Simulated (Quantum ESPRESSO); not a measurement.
## Relaxation of cell and atoms of RuSe₂ (Pa-3, 12 atoms in the cell) at several settings

```xyz
12
Lattice="5.8504 0.0000 0.0000 0.0000 5.8504 0.0000 0.0000 0.0000 5.8504" Properties=species:S:1:pos:R:3 pbc="T T T"
Ru     0.0000     2.9252     2.9252
Ru     2.9252     2.9252     0.0000
Ru     2.9252     0.0000     2.9252
Ru     0.0000     0.0000     0.0000
Se     2.2265     0.6987     5.1518
Se     3.6239     5.1518     0.6987
Se     0.6987     5.1518     2.2265
Se     5.1518     0.6987     3.6239
Se     5.1518     2.2265     0.6987
Se     0.6987     3.6239     5.1518
Se     3.6239     3.6239     3.6239
Se     2.2265     2.2265     2.2265
```

Base: LDA (PZ), GBRV 1.5 ultrasoft (LDA) pseudopotentials (Quantum ESPRESSO). Its settings: ecutwfc = 40 Ry; ecutrho = 320 Ry; occupations = smearing; smearing = gauss; degauss = 0.00147 Ry; potentials = {Ru: ru_lda_v1.2.uspp.F.UPF, Se: se_lda_v1.uspp.F.UPF}; K_POINTS = automatic 3 3 3 0 0 0; conv_thr = 1e-11 Ry. Starting volume 16.69 Å³ per atom.

Each line gives the change from the base single point and the result:

- calculation: scf → vc-relax; tprnfor: true → default; tstress: true → default; ecutwfc: 40 Ry → 24 Ry; ecutrho: 320 Ry → 192 Ry: pressure -13.86 GPa; largest force (vector length) 0.009 eV/Å; final cell a = b = c = 5.6813 Å, α = β = γ = 90.00°; final volume per atom 15.28 Å³; relaxation steps 6; free energy against the base single point 651.6 meV/atom. This cutoff is too low: the cell was relaxed with the plane waves of the starting cell, and the pressure and energy come from a last run with the basis rebuilt for the final cell. The shrunken cell and the large leftover pressure are artefacts of the small basis.
- calculation: scf → vc-relax; tprnfor: true → default; tstress: true → default; press: default → 100 kbar: pressure 10.00 GPa; final cell a = 5.780 Å, b = 5.780 Å, c = 5.780 Å, α = 90.00°, β = 90.00°, γ = 90.00°; final volume per atom 16.09 Å³; relaxation steps 4; free energy against the base single point 21.3 meV/atom.
- calculation: scf → vc-relax; tprnfor: true → default; tstress: true → default; ecutwfc: 40 Ry → 56 Ry; ecutrho: 320 Ry → 448 Ry: pressure -0.01 GPa; final cell a = b = c = 5.8806 Å, α = β = γ = 90.00°; final volume per atom 16.95 Å³; relaxation steps 5; free energy against the base single point -6.3 meV/atom.

Where the cutoff changes, the energy difference holds the change of basis as well as the relaxation.

The starting cell comes from a database of computed structures (which also holds hypothetical and non-ambient phases and stackings), without a prior relaxation at this level. Its lattice was rescaled by a random factor within 2.5 % of one.
